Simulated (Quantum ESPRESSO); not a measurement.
## Short convergence ladders for Al (Fm-3m, 1 atom in the cell)

```
CELL_PARAMETERS angstrom
     -2.03107     0.00000     2.03107
      0.00000     2.03107     2.03107
     -2.03107     2.03107     0.00000
ATOMIC_POSITIONS crystal
  Al 0.00000 0.00000 0.00000
```

Base method: PBEsol, SSSP 1.1.2 efficiency (PBE) pseudopotentials (plane waves; Quantum ESPRESSO).

Base settings: ecutwfc = 35 Ry; ecutrho = 280 Ry; occupations = smearing; smearing = gaussian; degauss = 0.0073499 Ry; input_dft = pbesol; potentials = {Al: Al.pbe-n-kjpaw_psl.1.0.0.UPF}; K_POINTS = automatic 14 14 14 0 0 0; conv_thr = 1e-11 Ry; mixing_beta = 0.4.

The count of work is k-points × plane waves × bands × iterations; it is no time. Core times come from one kind of shared machine, to one figure; runs under 30 s give none.

**The width of Gaussian smearing**

In this ladder: K_POINTS = automatic 23 23 23 0 0 0.

Narrow widths need finer meshes than wide ones, so the last steps can hold mesh noise.

Only quantities that move along the ladder and can be compared are tabulated; pressure and forces are left out, as mesh noise rules them at narrow widths.

```csv
degauss,free energy less the last step's (meV/atom),energy extrapolated to zero width less the last step's (meV/atom)
0.073499 Ry,-102.53,-1.00
0.036749 Ry,-26.03,-0.52
0.02205 Ry,-9.33,0.03
0.0147 Ry,-3.95,0.14
0.0073499 Ry,-0.74,0.05
0.0036749 Ry,0.00,0.00
```

Widest degauss that holds the free energy within 5 meV/atom of the last step, with all finer ones: 0.0147 Ry; the step before is off by 9.3 meV/atom.

The extrapolation to zero width removes most of the smearing's effect on the energy.

**The mesh under tetrahedron occupations**

In this ladder: occupations = tetrahedra_opt; smearing = default; degauss = default.

Only quantities that move along the ladder and can be compared are tabulated.

```tsv
K_POINTS	free energy less the last step's (meV/atom)	pressure (GPa)	count of work / last	core time / last (rough)
automatic 6 6 6 0 0 0	135.08	-2.81	0.018	–
automatic 7 7 7 0 0 0	92.51	-2.61	0.022	–
automatic 9 9 9 0 0 0	58.76	-3.29	0.039	–
automatic 11 11 11 0 0 0	28.39	-2.86	0.062	–
automatic 14 14 14 0 0 0	14.94	-2.90	0.12	–
automatic 17 17 17 0 0 0	5.35	-2.74	0.18	–
automatic 21 21 21 0 0 0	2.69	-2.70	0.32	0.2
automatic 26 26 26 0 0 0	0.72	-2.66	0.57	0.5
automatic 32 32 32 0 0 0	0.00	-2.66	1.0	1
```

Coarsest K_POINTS that holds the free energy within 2 meV/atom of the last step, with all finer ones: automatic 26 26 26 0 0 0; the step before is off by 2.7 meV/atom.

Coarsest K_POINTS that holds the pressure within 0.5 GPa of the last step, with all finer ones: automatic 11 11 11 0 0 0, at 0.062 of the last step's count of work; the step before is off by 0.64 GPa.

On the base run: the starting cell has typed, rounded lattice constants, without a prior relaxation at this level. Its lattice was rescaled by up to half a per cent.

Left out of this page: 2 runs of the series outside the window shown, repeating another row's setting, or not comparable.
